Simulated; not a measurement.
## Short convergence ladders for a (111) slab of Rh (cut from a parent of space group no. 225; 5 atoms in the cell)

```
CELL_PARAMETERS angstrom
      2.70044     0.00000     0.00000
      1.35022     2.33865     0.00000
      0.00000     0.00000    22.81960
ATOMIC_POSITIONS crystal
  Rh 0.33333 0.33333 0.30675
  Rh 0.66667 0.66667 0.40338
  Rh 0.00000 0.00000 0.50000
  Rh 0.33333 0.33333 0.59662
  Rh 0.66667 0.66667 0.69325
```

Base method: PBE (plane waves, PAW).

Base settings: basis.ecutwfc = 420 eV; kpoints.mp_grid.grid = 13 13 1; hamiltonian.xc = pbe; hamiltonian.pseudopotentials = {kind: paw} (the program's default PAW files); scf.occupations.method = fermi_dirac; scf.occupations.width = 0.1 eV.

The count of work is k-points × plane waves × bands × iterations; it is no time. 

**The vacuum**

The mesh stays at the base's, so the ladder's end is converged at best in this setting alone.

Only quantities that move along the ladder and can be compared are tabulated.

```csv
vacuum between outermost atoms (Å),free energy less the last step's (meV/atom),largest difference of a force vector from the last step's (eV/Å),count of work / last
3.0,-145.12,0.917,0.30
4.0,-25.05,0.181,0.33
5.0,-2.67,0.017,0.35
6.0,-0.22,0.003,0.33
7.0,-0.04,0.001,0.41
8.0,-0.02,0.000,0.38
10.0,-0.01,0.000,0.49
12.0,0.01,0.000,0.54
14.0,0.01,0.000,0.59
17.0,0.00,0.000,0.58
20.0,0.00,0.000,0.74
25.0,0.00,0.000,0.76
30.0,0.00,0.000,1.0
```

Smallest vacuum between outermost atoms (Å) that holds the free energy within 0.5 meV/atom of the last step, with all finer ones: 6.0, at 0.33 of the last step's count of work; the step before is off by 2.7 meV/atom.

Smallest vacuum between outermost atoms (Å) that holds the forces within 0.005 eV/Å of the last step, with all finer ones: 6.0, at 0.33 of the last step's count of work; the step before is off by 0.017 eV/Å.

**The depth of the slab**

On the (111) slab of Rh (cut from a parent of space group no. 225; 1 atoms in the cell), and deeper slabs.

Surface energy = (E_slab − N e_bulk)/2A, with e_bulk from the bulk crystal on its finest mesh (680 k-points); errors per atom of slab and bulk, whose meshes differ, grow with N.

The mesh stays at the base's, so the ladder's end is converged at best in this setting alone.

Only quantities that move along the ladder and can be compared are tabulated.

| atoms | unrelaxed surface energy (J/m²) | count of work / last |
|---|---|---|
| 1 | 2.325 | 0.034 |
| 2 | 2.025 | 0.063 |
| 3 | 2.031 | 0.092 |
| 4 | 2.045 | 0.16 |
| 5 | 2.026 | 0.22 |
| 6 | 2.029 | 0.29 |
| 7 | 2.031 | 0.36 |
| 9 | 2.027 | 0.54 |
| 10 | 2.024 | 0.64 |
| 13 | 2.016 | 1.0 |

Smallest size that holds the unrelaxed surface energy within 0.05 J/m² of the last step, with all finer ones: 2, at 0.063 of the last step's count of work; the step before is off by 0.31 J/m².

On the base run: the starting cell has typed, rounded lattice constants, without a prior relaxation at this level. The slab is cut from that crystal, and its faces are unrelaxed. Its lattice was rescaled by up to half a per cent. Spin polarisation is off.

Left out of this page: 1 run of the series outside the window shown, repeating another row's setting, or not comparable.

Keys are those of the program.
